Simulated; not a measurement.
**Step by step: reaction energy**

This concerns the reaction energy. Reaction: CuC16 (Cm) → 10 C (graphite) + CuC6 (Amm2). The sign is products less reactants.

CuC6 (Amm2), 7 atoms in the cell; this is a structure built by hand that this text hasn't matched to a measured one; spin state with PBE: run without spin. Conventional cell: a = 4.0897 Å, b = 7.4736 Å, c = 4.3273 Å, α = 90.00°, β = 90.00°, γ = 90.00°.

CuC16 (Cm), 17 atoms in the cell; this is a structure built by hand that this text hasn't matched to a measured one; spin state with PBE: run without spin. Conventional cell: a = 8.5932 Å, b = 4.9621 Å, c = 7.3383 Å, α = 90.00°, β = 98.40°, γ = 90.00°.

Method: PAW, neutral cells at 0 K with nuclei at rest, on structures from PBE+D3(BJ). The program runs with its default PAW set. Other levels take these structures. The lattices are those relaxed with PBE+D3(BJ), so at other levels the solids can be strained. Larger cells are relaxed on a coarser mesh till forces fall under 0.03 eV/Å, which some starts already meet. A dispersion term (D3(BJ), or D4 for r2SCAN) was computed beside these levels and is taken off wherever the name lacks it.

Total energies of the cells in eV, at zero smearing width. They compare only within one column; the weights balance every element.

| cell | atoms | weight | PBE |
|---|---|---|---|
| C (graphite) | 4 | +5/2 | -1003.71719 |
| CuC6 (Amm2) | 7 | +1 | -8127.98303 |
| CuC16 (Cm) | 17 | −1 | -10637.47319 |

PBE: 5/2 × (-1003.71719) + (-8127.98303) − (-10637.47319) = 0.197 eV.

What follows from the PBE value: Per mole of the reaction as written, 0.197 eV × 96.485 = 19.0 kJ.
